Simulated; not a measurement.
YN: response to strain

Base system: YN in the rock salt structure (space group Fm-3m, No. 225; a = 4.8957 Å). Axes: x, y, z lie along the cube axes.

Strains are applied to the cell and any free atomic positions relax; under biaxial strain the out-of-plane vector relaxes too.

Computed with r2SCAN (plane waves to 500 eV, PAW, no spin-orbit coupling).

Notes on the quantities. energy relative to the base: free energy F.

```json
[
 {"biaxial strain, plane normal [001], relaxed out of plane (%)": "0", "energy relative to the base (meV/atom)": "0.0"},
 {"biaxial strain, plane normal [001], relaxed out of plane (%)": "0.5", "energy relative to the base (meV/atom)": "0.8"},
 {"biaxial strain, plane normal [001], relaxed out of plane (%)": "1", "energy relative to the base (meV/atom)": "?"},
 {"biaxial strain, plane normal [001], relaxed out of plane (%)": "1.5", "energy relative to the base (meV/atom)": "7.3"},
 {"biaxial strain, plane normal [001], relaxed out of plane (%)": "2", "energy relative to the base (meV/atom)": "12.8"},
 {"biaxial strain, plane normal [001], relaxed out of plane (%)": "2.5", "energy relative to the base (meV/atom)": "19.6"},
 {"biaxial strain, plane normal [001], relaxed out of plane (%)": "3", "energy relative to the base (meV/atom)": "27.6"}
]
```

### Question
Fit ΔE = Aε² + Bε³ (ε in %) to the rows shown and predict the withheld row.

### Answer
Least squares on the printed values gives A = 3.45 and B = -0.13 meV/atom (largest residual 0.0 meV/atom); this predicts 3.3 meV/atom, and the run gives 3.3 meV/atom, in agreement.

Whether these cells are dynamically stable was not tested.

The program is a quantum-chemistry and plane-wave code.
